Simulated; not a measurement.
Starting structure for the (111) surface of fcc Rh, one added row of Rh in 4 (bottom of the slab: a bare face, its two planes held).

```yaml
crystal:
  lattice:
    - [2.70822, 0.00000, 0.00000]
    - [-5.41644, 9.38155, 0.00000]
    - [0.00000, 0.00000, 30.00000]
  atoms:
    - { symbol: Rh, position: [0.33333, 0.91667, 0.27384] }
    - { symbol: Rh, position: [0.33333, 0.16667, 0.27384] }
    - { symbol: Rh, position: [0.33333, 0.41667, 0.27384] }
    - { symbol: Rh, position: [0.33333, 0.66667, 0.27384] }
    - { symbol: Rh, position: [0.66667, 0.83333, 0.34755] }
    - { symbol: Rh, position: [0.66667, 0.08333, 0.34755] }
    - { symbol: Rh, position: [0.66667, 0.33333, 0.34755] }
    - { symbol: Rh, position: [0.66667, 0.58333, 0.34755] }
    - { symbol: Rh, position: [0.00000, 0.75000, 0.42126] }
    - { symbol: Rh, position: [0.00000, 0.00000, 0.42126] }
    - { symbol: Rh, position: [0.00000, 0.25000, 0.42126] }
    - { symbol: Rh, position: [0.00000, 0.50000, 0.42126] }
    - { symbol: Rh, position: [0.33333, 0.66667, 0.49497] }
    - { symbol: Rh, position: [0.33333, 0.91667, 0.49497] }
    - { symbol: Rh, position: [0.33333, 0.16667, 0.49497] }
    - { symbol: Rh, position: [0.33333, 0.41667, 0.49497] }
    - { symbol: Rh, position: [0.66667, 0.58333, 0.56867] }
    - { symbol: Rh, position: [0.66667, 0.83333, 0.56867] }
    - { symbol: Rh, position: [0.66667, 0.08333, 0.56867] }
    - { symbol: Rh, position: [0.66667, 0.33333, 0.56867] }
    - { symbol: Rh, position: [0.00000, 0.50000, 0.64238] }
    - { symbol: Rh, position: [0.00000, 0.75000, 0.64238] }
    - { symbol: Rh, position: [0.00000, 0.00000, 0.64238] }
    - { symbol: Rh, position: [0.00000, 0.25000, 0.64238] }
    - { symbol: Rh, position: [0.33333, 0.41667, 0.72616] }
```

Level of theory: PBE (plane waves to 420 eV, PAW).

Model: 25-atom slab, 13.6 Å thick at the start with caps and adatoms (thin: gaps and levels are the slab's own), 16x4x1 mesh, Fermi-Dirac 0.1 eV, dipole correction, 8 atoms held, the rest relaxed; start symmetry kept, larger cells not searched; no spin, no spin-orbit, no U. Held atoms (counted from 1): 1, 2, 3, 4, 5, 6, 7, 8.

Task: Which atoms move most when this structure relaxes, how far, and what energy is gained?

Result: the energy falls by 0.84 eV. In PBE it is, or lies within 0.01 eV a 1x1 cell of, the lowest of the 2 structures of its composition computed so far; subsurface sites and larger cells were not tried. Moves over a fifth of the largest (Å, atoms counted from 1):

```tsv
atom	Δx	Δy	Δz
Rh25	0.00	-0.15	-0.52
```

Path of the relaxation:

| step | E − E_final (eV) | largest force component (eV/Å) |
|---|---|---|
| 1 | 0.835 | 2.190 |
| 2 | 0.319 | 1.751 |
| 3 | 0.061 | 0.403 |
| 4 | 0.017 | 0.398 |
| 5 | 0.001 | 0.054 |
| 6 | 0.000 | 0.046 |
| 7 | 0.000 | 0.018 |
